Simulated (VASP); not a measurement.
MgS: energy against strain

MgS (rock salt, Fm-3m, 17.813 Å³/atom and stress up to 0.02 GPa in the relaxed cell, cube axes along x, y and z) under an equal strain ε along x and y, with z held. PBE in VASP (plane waves, PAW), 480 eV, 10×10×10 Γ-centred mesh, Gaussian smearing 0.05 eV; ions are relaxed, or left where forces stay under 0.02 eV/Å, within the symmetry of each cell.

Here s stands for strain and y for E less E0.

```
strain (%)  E less E0 (meV/atom)
----------  --------------------
-1.50                       4.87
-1.00                       2.14
-0.50                       0.53
0.00                        0.00
0.50                        0.48
1.00                        1.91
1.50                        4.25
3.00                           ?
```

Q: Using a parabola, estimate the missing y at s = 3.00 from the other rows, showing the fit.

A: Least squares gives y = -0.001 - 0.1693·s + 2.0271·s². Residuals (row less fit): 0.056, -0.055, -0.060, 0.001, 0.059, 0.053, -0.056; standard error 0.069 (degrees of freedom: 4). Twice the quadratic coefficient over the volume, 2 × 2.0271 meV × 10⁴ × 0.1602 / 17.813 Å³, is the elastic constants 2(C11 + C12) = 365 ± 5 GPa (± standard error of the fit, which holds the terms cut off). At the withheld row, y = -0.001 - 0.1693 × 3.0 + 2.0271 × 3.0² = 17.735 meV/atom. The calculation gives 16.23 meV/atom, 1.505 meV/atom below the prediction (9.3 % of the range of y in the table). The row lies outside the fitted rows, so this is an extrapolation. From the scatter of the fitted rows alone, a prediction at this place has a standard error of 0.266 meV/atom, so the miss is 5.7 times that.

A polynomial of degree 3 through the 12 other runs of the series gives 16.16 there, so most of the miss is curvature that the fit leaves out. Rows are the converged runs of the series near zero and its far end, less any whose ions stayed unrelaxed beside relaxed ones; series whose fitted rows scatter by over a few per cent of the range, as at a crossing or softening among them, aren't shown in this form. Most that stay on the fit to the last digits aren't either.
